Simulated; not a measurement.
Take PbTe in the rock salt structure (space group Fm-3m, No. 225; a = 6.5690 Å) as the base.

(Cell as relaxed with PBE.)

Levels (PAW): PBE (420 eV, no spin-orbit coupling); PBEsol (420 eV, no spin-orbit coupling).

Each level relaxes its own structure.

| base | PBE | PBEsol |
|---|---|---|
| volume per atom | 35.43 Å³ | 33.42 Å³ |
| lattice parameter a | 656.9 pm | 644.2 pm |
| band gap | 0.83 eV | 0.65 eV |

The change: hydrostatic tension (pressure −2 GPa).

```csv
quantity,PBE,PBEsol
mean gap deformation potential ΔEg/Δln V,+1.6 eV,?
electron mass (principal values),"0.11, 0.11, 0.33 mₑ (at L)",?
volume per atom,37.60 Å³,?
```

Task: Given the PBE results, estimate those of PBEsol.

Result: 
- mean gap deformation potential ΔEg/Δln V, PBEsol: +2.0 eV
- electron mass (principal values), PBEsol: 0.10, 0.10, 0.29 mₑ (at L)
- volume per atom, PBEsol: 35.14 Å³

PBE's mean gap deformation potential ΔEg/Δln V lies 0.4 eV below PBEsol's; PBE's volume per atom lies 2.46 Å³ above PBEsol's (7.0 %). Neither level is exact; PBEsol is the comparison here, not a measurement.

With Pb and Te present, leaving out spin-orbit coupling can change the band edges. Load acts through the strain it causes; cell and atoms are relaxed under it. Effective masses come from finite differences of ±0.01 Å⁻¹. No phonon test of stability was made.
